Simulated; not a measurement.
Consider this model of amorphous Si30N41 on silicon (001). The frame is taken from a snapshot of dynamics held at 300 K (mean kinetic temperature of the stretch 322 K), run with the CHGNet potential and a short-range wall. N atoms were pushed apart under 1.9 Å during the dynamics, to hinder bonds among them. The film was packed at a set density and make-up, and crystal atoms are held in the hot stages. The stretch lasted under a few ps.

```yaml
crystal:
  lattice:
    - [7.73575, 0.00000, 0.00000]
    - [0.00000, 7.73575, 0.00000]
    - [0.00000, 0.00000, 25.61830]
  atoms:
    - { symbol: Si, position: [0.95866, 0.93498, 0.94305] }
    - { symbol: Si, position: [0.25979, 0.51119, 0.01740] }
    - { symbol: Si, position: [0.75605, 0.93407, 0.02243] }
    - { symbol: Si, position: [0.77184, 0.48921, 0.01670] }
    - { symbol: Si, position: [0.06588, 0.00356, 0.07518] }
    - { symbol: Si, position: [0.00418, 0.50363, 0.06727] }
    - { symbol: Si, position: [0.39116, 0.99487, 0.06597] }
    - { symbol: Si, position: [0.51360, 0.48171, 0.06349] }
    - { symbol: Si, position: [0.00000, 0.25000, 0.11847] }
    - { symbol: Si, position: [0.00000, 0.75000, 0.11847] }
    - { symbol: Si, position: [0.50000, 0.25000, 0.11847] }
    - { symbol: Si, position: [0.50000, 0.75000, 0.11847] }
    - { symbol: Si, position: [0.25000, 0.25000, 0.17185] }
    - { symbol: Si, position: [0.25000, 0.75000, 0.17185] }
    - { symbol: Si, position: [0.75000, 0.25000, 0.17185] }
    - { symbol: Si, position: [0.75000, 0.75000, 0.17185] }
    - { symbol: Si, position: [0.25000, 0.00000, 0.22523] }
    - { symbol: Si, position: [0.25000, 0.50000, 0.22523] }
    - { symbol: Si, position: [0.75000, 0.00000, 0.22523] }
    - { symbol: Si, position: [0.75000, 0.50000, 0.22523] }
    - { symbol: Si, position: [0.00000, 0.00000, 0.27861] }
    - { symbol: Si, position: [0.00000, 0.50000, 0.27861] }
    - { symbol: Si, position: [0.50000, 0.00000, 0.27861] }
    - { symbol: Si, position: [0.50000, 0.50000, 0.27861] }
    - { symbol: Si, position: [0.97774, 0.23960, 0.33579] }
    - { symbol: Si, position: [0.99167, 0.75583, 0.32710] }
    - { symbol: Si, position: [0.48607, 0.25413, 0.32842] }
    - { symbol: Si, position: [0.38698, 0.68223, 0.34751] }
    - { symbol: Si, position: [0.23775, 0.19486, 0.38472] }
    - { symbol: Si, position: [0.25994, 0.79647, 0.42735] }
    - { symbol: Si, position: [0.71183, 0.21815, 0.38935] }
    - { symbol: Si, position: [0.62362, 0.83028, 0.38991] }
    - { symbol: Si, position: [0.24147, 0.95171, 0.86876] }
    - { symbol: Si, position: [0.60997, 0.89909, 0.76237] }
    - { symbol: Si, position: [0.71791, 0.91473, 0.64658] }
    - { symbol: Si, position: [0.40393, 0.44724, 0.72711] }
    - { symbol: Si, position: [0.23673, 0.40948, 0.62349] }
    - { symbol: Si, position: [0.06948, 0.62372, 0.86096] }
    - { symbol: Si, position: [0.60708, 0.06898, 0.90656] }
    - { symbol: Si, position: [0.06990, 0.31014, 0.92495] }
    - { symbol: Si, position: [0.84066, 0.33499, 0.65065] }
    - { symbol: Si, position: [0.98307, 0.60067, 0.41920] }
    - { symbol: Si, position: [0.69013, 0.37473, 0.91710] }
    - { symbol: Si, position: [0.68317, 0.20912, 0.79769] }
    - { symbol: Si, position: [0.26019, 0.12374, 0.76211] }
    - { symbol: Si, position: [0.33677, 0.05057, 0.57346] }
    - { symbol: Si, position: [0.96966, 0.92272, 0.55679] }
    - { symbol: Si, position: [0.75919, 0.68529, 0.94518] }
    - { symbol: Si, position: [0.06892, 0.10033, 0.47057] }
    - { symbol: Si, position: [0.97944, 0.55082, 0.75451] }
    - { symbol: Si, position: [0.72257, 0.61538, 0.56824] }
    - { symbol: Si, position: [0.99342, 0.93157, 0.77825] }
    - { symbol: Si, position: [0.08268, 0.57317, 0.52688] }
    - { symbol: Si, position: [0.17466, 0.38403, 0.80059] }
    - { symbol: Si, position: [0.94172, 0.35490, 0.46506] }
    - { symbol: Si, position: [0.35532, 0.73522, 0.61823] }
    - { symbol: Si, position: [0.58873, 0.22186, 0.59403] }
    - { symbol: Si, position: [0.49418, 0.71935, 0.85598] }
    - { symbol: Si, position: [0.37290, 0.19926, 0.98631] }
    - { symbol: Si, position: [0.64720, 0.59427, 0.73211] }
    - { symbol: Si, position: [0.68952, 0.10596, 0.48599] }
    - { symbol: Si, position: [0.10184, 0.04793, 0.65632] }
    - { symbol: N, position: [0.73011, 0.41817, 0.59839] }
    - { symbol: N, position: [0.59007, 0.76747, 0.60259] }
    - { symbol: N, position: [0.79257, 0.01264, 0.79239] }
    - { symbol: N, position: [0.30356, 0.93652, 0.63220] }
    - { symbol: N, position: [0.58636, 0.69864, 0.79159] }
    - { symbol: N, position: [0.83099, 0.46727, 0.70557] }
    - { symbol: N, position: [0.90341, 0.70227, 0.54773] }
    - { symbol: N, position: [0.96125, 0.70139, 0.79941] }
    - { symbol: N, position: [0.51783, 0.84921, 0.33066] }
    - { symbol: N, position: [0.48615, 0.08042, 0.77042] }
    - { symbol: N, position: [0.69293, 0.13925, 0.64796] }
    - { symbol: N, position: [0.96850, 0.94721, 0.01096] }
    - { symbol: N, position: [0.67120, 0.79808, 0.70416] }
    - { symbol: N, position: [0.05320, 0.27284, 0.63587] }
    - { symbol: N, position: [0.52482, 0.24597, 0.94228] }
    - { symbol: N, position: [0.12578, 0.68926, 0.46760] }
    - { symbol: N, position: [0.87597, 0.36421, 0.95330] }
    - { symbol: N, position: [0.12318, 0.98512, 0.72053] }
    - { symbol: N, position: [0.17425, 0.70800, 0.36575] }
    - { symbol: N, position: [0.21274, 0.00940, 0.42681] }
    - { symbol: N, position: [0.23051, 0.35964, 0.96398] }
    - { symbol: N, position: [0.09973, 0.06175, 0.91332] }
    - { symbol: N, position: [0.08469, 0.40195, 0.86137] }
    - { symbol: N, position: [0.72306, 0.92822, 0.95010] }
    - { symbol: N, position: [0.22478, 0.59486, 0.57760] }
    - { symbol: N, position: [0.15477, 0.01375, 0.81227] }
    - { symbol: N, position: [0.37548, 0.26598, 0.60255] }
    - { symbol: N, position: [0.72772, 0.22136, 0.86816] }
    - { symbol: N, position: [0.46029, 0.70042, 0.41495] }
    - { symbol: N, position: [0.31632, 0.56695, 0.66825] }
    - { symbol: N, position: [0.61989, 0.59651, 0.89752] }
    - { symbol: N, position: [0.26483, 0.71988, 0.86000] }
    - { symbol: N, position: [0.16745, 0.02215, 0.53486] }
    - { symbol: N, position: [0.96384, 0.72116, 0.91354] }
    - { symbol: N, position: [0.93804, 0.94076, 0.62339] }
    - { symbol: N, position: [0.88398, 0.03383, 0.50683] }
    - { symbol: N, position: [0.47812, 0.93398, 0.87581] }
    - { symbol: N, position: [0.83942, 0.73231, 0.38338] }
    - { symbol: N, position: [0.71271, 0.31029, 0.45785] }
    - { symbol: N, position: [0.54397, 0.08308, 0.54195] }
    - { symbol: N, position: [0.63946, 0.01887, 0.42345] }
```

The numbers are results of PBE, scalar-relativistic without spin-orbit coupling (plane waves to 420 eV, PAW), not measurements. Sampling: a 2×2×1 Γ-centred mesh; Fermi-Dirac width 0.05 eV; collinear spin, started from a total moment of 1 μB (at the end a net moment of 0.3 μB, with unpaired spins of both signs, a broken-symmetry state; no other order was tried).

Problem. What static pressure (without the ions' kinetic part) does the frame have on this sampling and cutoff?

Solution. 0.18 GPa

Problem. Which atoms bear the largest forces, and how large is the r.m.s. force component?

Solution. Si56 (4.57 eV/Å along [0.28, -0.92, 0.28]), Si50 (4.48 eV/Å along [0.21, -0.89, -0.40]), Si54 (3.90 eV/Å along [0.50, -0.33, -0.80]), Si49 (3.90 eV/Å along [0.39, -0.41, 0.83]), N66 (3.26 eV/Å along [-0.41, 0.86, -0.30]), Si43 (2.97 eV/Å along [-0.46, 0.01, -0.89]), Si57 (2.94 eV/Å along [0.29, 0.94, 0.19]), Si51 (2.93 eV/Å along [-0.91, 0.11, 0.40]). The r.m.s. component is 1.09 eV/Å.
